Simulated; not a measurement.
Pd (fcc), cell Pd32, begun in the crystal structure, held near 2 GPa [in the run: it stayed crystalline; mean temperature 296 K (target 300 K)]; MD at a mean temperature of 296 K and a mean pressure of 1.7 GPa, 5.7 ps sampled (in preparation the cell's shape was held), k-points: 2x2x2 mesh shifted by half a step, no spin polarisation or spin-orbit coupling.

Prepared at the same level. On the run's last frame a denser k-mesh moved the forces by 0.022 eV/Å rms, the static pressure by -0.27 GPa and the free energy by -20 meV/atom, which is about how far such values are converged. Warnings of the run: stress scf threshold loose, symmetry auto disabled.

**Question.** What is the computed density; coordination of Pd (bonds up to Pd-Pd 3.42 Å) (PBE)?

**Answer.** 
The density is 11.48 g/cm³ and the coordination of Pd (bonds up to Pd-Pd 3.42 Å) comes out as 12.00 (12-fold 100 %).
